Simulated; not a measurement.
V_As in NbAs (I4_1md) (start: the As site; 72-site cell, 4×4×3 shifted sampling), Nb-rich (Δμ(As) = -1.39 eV; only phases computed here count, gases as isolated molecules at 0 K). Calculation: PBE, PAW (plane waves to 420 eV). In charge state 0 (not spin-polarised) the formation energy is 2.72 eV. The crystal has 2.82 × 10^22 As sites per cm³.

**Question.** Estimate the equilibrium concentration at 1300 K in the dilute limit, leaving out vibrational entropy and degeneracy.

**Answer.** kT = 0.1120 eV; c = N exp(−E_f / kT) = 2.82 × 10^22 × exp(−24.3) ≈ 8 × 10^11 cm^-3. An error of 0.2 eV in E_f moves this by a factor of 6.
